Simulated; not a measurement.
Consider a (111) superlattice of 9 double layers of CdSe and 6 of HgS (both in the zinc blende type), in-plane lattice that of InP; the cell holds Cd9Se9Hg6S6 (CdSe and HgS held in this type, which need not be the stable form).

Calculation: PBE (plane waves to 420 eV, PAW). Spin–orbit coupling is left out; with elements this heavy it can move edges by tenths of an eV. Its k-point mesh 9×9×1, Fermi–Dirac width 0.01 eV.

Problem. Predict its period and gap.

Solution. The period is 54.13 Å and the in-plane lattice vector is 4.214 Å. The strain of bulk CdSe held on this lattice, in plane and along the normal is -3.81 %, then +3.19 % and the strain of bulk HgS held on this lattice, in plane and along the normal is -0.53 %, then +0.44 %. The PBE gap of the superlattice over the mesh and listed points off it is under 0.05 eV, a closing that PBE's small gaps can cause. The mean potential energy slopes by 0.4 MV/cm × e in both CdSe and HgS, in opposite senses along the normal.
